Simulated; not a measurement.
# TiN, response to strain

The parent structure is TiN in the rock salt structure (space group Fm-3m, No. 225; a = 4.2331 Å; relaxed with 0.1 eV smearing).

Strains are applied to the cell and any free atomic positions relax.

All numbers come from an electronic-structure code, r2SCAN, PAW, cutoff 500 eV, without spin-orbit coupling.

| isotropic strain (%) | pressure (GPa) |
|---|---|
| -5.73 | 75.6 |
| -3.83 | ? |
| -0.89 | 8.4 |
| 0 | 0.0 |
| 1.28 | -10.4 |

### Question
Fit P = P₀ − Bδ + Cδ² with δ = (1 + ε)³ − 1 to the rows shown and predict the withheld row.

### Answer
Least squares on the printed values gives P₀ = -0.2 GPa, B = 301 GPa, C = 1020 GPa (largest residual 0.2 GPa); this predicts 45.6 GPa, and the run gives 44.2 GPa, 1.4 lower.

Stability against distortions was not tested. The final runs are not spin-polarised. An odd electron count without spin: TiN.
